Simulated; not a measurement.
Consider a periodic stack without vacuum, fluorite-type CoSi2 (0 0 1) on silicon (0 0 1) (film strained to the substrate, faces as cut): substrate slab Si24, film Co8Si16, surface cells [[-2, 0], [-1, -1]] and [[-2, 0], [-1, -1]], film strained by +2.1 and +2.1 %, faces Si/Si and Si/Co as cut (like faces can put a slab off its formula). Its start:

```xyz
48
Lattice="7.7357 0.0000 0.0428 0.0000 3.8679 -0.0289 -2.7402 -0.2171 28.1691" Properties=species:S:1:pos:R:3 pbc="T T T"
Si     4.0951    -0.1064     2.2496
Si     0.2272    -0.1064     2.2282
Si     2.1743    -0.3725     0.8964
Si     6.0422    -0.3725     0.9178
Si     5.9728     1.8581     4.9672
Si     2.1049     1.8581     4.9458
Si     4.0581     1.8428     3.5860
Si     0.1902     1.8428     3.5646
Si     3.9985    -0.0422     7.7017
Si     0.1306    -0.0422     7.6803
Si     2.0794    -0.0630     6.3234
Si     5.9473    -0.0630     6.3448
Si     5.9028     1.9299    10.4331
Si     2.0349     1.9299    10.4117
Si     3.9797     1.9073     9.0560
Si     0.1119     1.9073     9.0346
Si     3.9475     0.0424    13.1757
Si     0.0797     0.0424    13.1542
Si     2.0218     0.0144    11.7921
Si     5.8896     0.0144    11.8135
Si     5.8856     2.0107    15.8495
Si     2.0178     2.0107    15.8281
Si     3.9475     1.9947    14.5273
Si     0.0796     1.9947    14.5058
Co     3.6002     2.7361    21.9588
Co    -0.2677     2.7361    21.9373
Co     5.5568     0.7809    19.3041
Co     1.6890     0.7809    19.2827
Co     3.4598     2.8136    27.0258
Co    -0.4081     2.8136    27.0043
Co    -2.2216     0.8347    24.5164
Co     1.6463     0.8347    24.5378
Si     1.6803     2.6991    20.7121
Si     5.5482     2.6991    20.7335
Si     3.6187     0.7760    20.7190
Si    -0.2492     0.7760    20.6976
Si     3.6328     0.4280    18.1710
Si    -0.2351     0.4280    18.1496
Si     1.7278     2.6689    18.0499
Si     5.5957     2.6689    18.0713
Si     1.5476     2.7831    25.9433
Si    -2.3203     2.7831    25.9219
Si     3.5512     0.8586    25.9647
Si    -0.3167     0.8586    25.9433
Si     3.5916     0.8155    23.3384
Si    -0.2763     0.8155    23.3170
Si     1.6551     2.7543    23.3110
Si    -2.2127     2.7543    23.2896
```

The start was prepared with a machine-learned potential, and the result is one local minimum, with the in-plane cell held and forces under 0.04 eV/Å; the film can end far from its bulk form.

Level of theory: PBE (plane waves to 420 eV, PAW). No spin–orbit coupling; the runs are not spin-polarised; PBE gaps are too small against experiment. Its k-point mesh 4×7×1, Fermi–Dirac width 0.05 eV.

Q: Predict the relaxed interface.

A: interface area: 29.9 Å²
period: 27.10 Å
gaps between the outermost planes at the two interfaces: 1.57 and 1.22 Å
Si–Si contacts across the interfaces within 1.22 times the sum of covalent radii: 10, mean 2.55 Å
Co–Si contacts across the interfaces within 1.22 times the sum of covalent radii: 4, mean 2.29 Å
estimate of the barrier: withheld, since the two interfaces are unlike
slope of the mean potential energy in the substrate: -3.2 MV/cm × e
